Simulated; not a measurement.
## Hops of interstitial F in monoclinic ZrO2, charge state -1

Defect migration in monoclinic ZrO2: interstitial F, charge state -1. Method: PBE, PAW (plane waves to 420 eV).

Cell of 96 host sites held at the relaxed PBE lattice; the Γ point alone; Fermi-Dirac width 0.01 eV, spin-restricted; finite-size errors left in. Energies are static. The charge state is imposed; whether it is stable for some Fermi level was not computed. Sites that were not tried may lie lower.

Barriers: single points on a 2×2×2 k-point mesh shifted by half a step at the bands' geometries.

| Route | Start site over the lowest site run (eV) | Hop (Å) | Forward barrier (eV) | Backward barrier (eV) | Neighbours at the start | Neighbours at the saddle | Saddle order | Forward, on the band's own sampling (eV) |
|---|---|---|---|---|---|---|---|---|
| a concerted move, in which F travels most | 0.00 | 1.62 | 0.15 | 0.15 | O at 2.29, O at 2.36, O at 2.43, O at 2.45, O at 2.54, O at 2.65; Zr at 2.17, Zr at 2.30, Zr at 2.50 Å | 4 O at 2.38, O at 2.71, O at 2.72; 2 Zr at 2.16 Å | not checked, on a symmetry element | 0.14 |
| a concerted move, in which F travels most | 0.00 | 3.58 | 1.19 | 1.19 | O at 2.29, O at 2.36, O at 2.43, O at 2.45, O at 2.54, O at 2.65; Zr at 2.17, Zr at 2.30, Zr at 2.50 Å | O at 2.25, O at 2.37, O at 2.40, O at 2.42, O at 2.49, O at 2.70, O at 2.85; Zr at 2.25, Zr at 2.28, Zr at 2.38, Zr at 2.90 Å | not checked | 1.18 |

The 0.15 eV hop joins two sites related by inversion. Repeated alone, it only takes F back and forth between them, so 0.15 eV is not a barrier to long-range diffusion.

Paths come from CI-NEB runs. Of the routes that converged and passed our checks, the lowest saddle point lies 0.15 eV above the lowest of the sites run (a concerted move, in which F travels most); other sites, such as split forms, and other routes may lie lower. A band can be held on a symmetry element, so unchecked saddle points there may be too high.

The whole set of runs took about 2.3 core-hours (a rough figure).
